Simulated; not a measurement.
Consider the strain energy of Ni, cell A over cell B. The value is E(A) − E(B), in meV per atom.

A: Ni (I4/mmm), 1 atom in the cell, strained: lattice held at the given values; spin state with PBE: net moment 0.6 μB a cell, k-point mesh 22×22×27 on the run's own vectors.
```xyz
1
Lattice="2.5562 0.0000 0.0000 0.0000 2.5562 0.0000 1.2781 1.2781 1.7000" Properties=species:S:1:pos:R:3 pbc="T T T"
Ni     0.0000     0.0000     0.0000
```

B: Ni (fcc, Fm-3m), 1 atom in the cell; spin state with PBE: net moment 0.6 μB a cell, k-point mesh 30×30×30 on the run's own vectors.
```xyz
1
Lattice="0.0000 1.7603 1.7603 1.7603 0.0000 1.7603 1.7603 1.7603 0.0000" Properties=species:S:1:pos:R:3 pbc="T T T"
Ni     0.0000     0.0000     0.0000
```

Computed with an electronic-structure code (plane waves, PAW), the program's default PAW set, cutoff 420 eV, 500 eV for r2SCAN. The structures are at rest with PBE, within the held lattices; other levels are single points on them. Neutral cells; Fermi-Dirac smearing of at most 0.10 eV in the solids, energies taken to zero width. The lattices are those relaxed with PBE or held as stated, so at other levels the solids can be strained, which adds to the spread. A dispersion term (D3(BJ), or D4 for r2SCAN) was computed beside these levels and is taken off wherever the name lacks it. Static lattices, no vibrational contributions. No search over spin orders was made beyond those shown.

Q: Give the value at the level r2SCAN.

A: 20 meV/atom for A less B, so Ni (fcc, Fm-3m) (B) lies lower.

Q: How does the value move with the functional?

A: 
```tsv
Method	value (meV/atom)	less r2SCAN
PBE	11	-9
```

The levels span 9 meV/atom, from PBE (11) to r2SCAN (20).

The program is an electronic-structure code.
